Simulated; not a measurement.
The band gap in a series of structures.

Cell A: BaSnO3 (cubic perovskite, Pm-3m), 5 atoms in the cell, k-point mesh 8×8×8 on the run's own vectors.
```cif
data_BaO3Sn
_chemical_formula_sum 'Ba1 Sn1 O3'
_space_group_name_H-M_alt 'P 1'
_space_group_IT_number 1
_cell_length_a 4.17618
_cell_length_b 4.17618
_cell_length_c 4.17618
_cell_angle_alpha 90.000
_cell_angle_beta 90.000
_cell_angle_gamma 90.000
loop_
_space_group_symop_operation_xyz
  'x, y, z'
loop_
_atom_site_label
_atom_site_type_symbol
_atom_site_fract_x
_atom_site_fract_y
_atom_site_fract_z
_atom_site_occupancy
Ba1 Ba 0.50000 0.50000 0.50000 1
Sn1 Sn 0.00000 0.00000 0.00000 1
O1 O 0.00000 0.50000 0.00000 1
O2 O 0.50000 0.00000 0.00000 1
O3 O 0.00000 0.00000 0.50000 1
```

Cell B: SrTiO3 (cubic perovskite, Pm-3m), 5 atoms in the cell; spin state with PBE: run without spin, k-point mesh 10×10×10 on the run's own vectors.
```xyz
5
Lattice="3.9365 0.0000 0.0000 0.0000 3.9365 0.0000 0.0000 0.0000 3.9365" Properties=species:S:1:pos:R:3 pbc="T T T"
Sr     0.0000     0.0000     0.0000
Ti     1.9683     1.9683     1.9683
O      1.9683     0.0000     1.9683
O      0.0000     1.9683     1.9683
O      1.9683     1.9683     0.0000
```

Plane-wave PAW calculations with the program, its PAW set soft_1, cutoff 420 eV, 500 eV for r2SCAN. The structures are at rest with PBE; other levels are single points on them. Neutral cells; Fermi-Dirac smearing of at most 0.05 eV in the solids, energies taken to zero width. The lattices are those relaxed with PBE, so at other levels the solids can be strained, which adds to the spread. The structures are the rest points that the relaxations reached, not proven lowest. The runs are scalar-relativistic, without spin-orbit coupling. A dispersion term ran beside these levels; it doesn't touch the electrons. Gaps are highest filled to lowest empty Kohn-Sham level on the run's k-point mesh, states of defects and surfaces included; edges off the mesh make the true gap smaller, and under 0.08 eV counts as none.

Question: Give the band gap (eV) at the level PBE, cell by cell.

Answer: 
```
system              PBE
------  ---------------
A       0.48 (indirect)
B       1.85 (indirect)
```

With PBE the value of B exceeds that of A by 1.37 eV.

Question: And at the other levels?

Answer: 
| system | r2SCAN |
|---|---|
| A | 1.17 (indirect) |
| B | 2.21 (indirect) |

With r2SCAN the value of B exceeds that of A by 1.04 eV.
